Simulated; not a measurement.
System: SnPd₃ (Pm-3m, No. 221). Method: r²SCAN (PAW).

Settings: plane-wave cutoff 560 eV, 14×14×14 k mesh, Fermi–Dirac smearing 0.05 eV, scalar-relativistic PAW data made under PBE.

Cell (relaxed at this level):

```cif
data_Pd3Sn
_chemical_formula_sum 'Sn1 Pd3'
_space_group_name_H-M_alt 'P 1'
_space_group_IT_number 1
_cell_length_a 4.00438
_cell_length_b 4.00438
_cell_length_c 4.00438
_cell_angle_alpha 90.000
_cell_angle_beta 90.000
_cell_angle_gamma 90.000
loop_
_space_group_symop_operation_xyz
  'x, y, z'
loop_
_atom_site_label
_atom_site_type_symbol
_atom_site_fract_x
_atom_site_fract_y
_atom_site_fract_z
_atom_site_occupancy
Sn1 Sn 0.00000 0.00000 0.00000 1
Pd1 Pd 0.00000 0.50000 0.50000 1
Pd2 Pd 0.50000 0.00000 0.50000 1
Pd3 Pd 0.50000 0.50000 0.00000 1
```

Predict the bulk modulus B0.


bulk modulus B0: 166 GPa

The run finds no gap.

Note: the bulk modulus is −V dP/dV from two relaxed cells at ±2 % in volume.

Spin–orbit coupling is not included.

It cost very roughly 3 core-minutes of CPU time.
